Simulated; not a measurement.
Effective masses and thermopower of SiC under load (space group F-43m)

Input:

```
CSi
1.0
    0.00000     2.16289     2.16289
    2.16289     0.00000     2.16289
    2.16289     2.16289     0.00000
Si C
1 1
Direct
  0.25000   0.25000   0.25000
  0.00000   0.00000   0.00000
```

Calculation: r2SCAN with spin-orbit coupling, rigid bands (plane waves, PAW). Condition of this run: hydrostatic pressure 5 GPa (the target of the relaxation). How the cell was made: cell and atoms relaxed with r2SCAN, then loaded as said.

| Item | Value |
|---|---|
| band gap | 1.70 eV |
| electron conductivity mass (300 K, dilute) | 0.29 mₑ |
| hole conductivity mass (300 K, dilute) | 0.68 mₑ |
| effective density of states N_c (300 K) | 1.4e19 cm⁻³ |
| effective density of states N_v (300 K) | 1.3e20 cm⁻³ |
| density-of-states mass, electrons | 0.68 mₑ |
| density-of-states mass, holes | 3.0 mₑ |
| Seebeck coefficient, n-type 1e19 cm⁻³, 300 K | -247 μV/K |
| best n-type power factor at 300 K for τ = 10 fs (best axis; densities from 1e16 to 1e21 cm⁻³ tried, whether or not they can be reached) | 7.5 μW/(cm·K²) at 3e19 cm⁻³ |
| Seebeck coefficient, p-type 1e19 cm⁻³, 300 K | 441 μV/K |
| best p-type power factor at 300 K for τ = 10 fs (best axis; densities from 1e16 to 1e21 cm⁻³ tried, whether or not they can be reached) | 31 μW/(cm·K²) at 3e20 cm⁻³ |

Rigid bands; masses and Seebeck coefficients take one relaxation time τ for all states and one kind of carrier; polarons and phonon drag are left out.
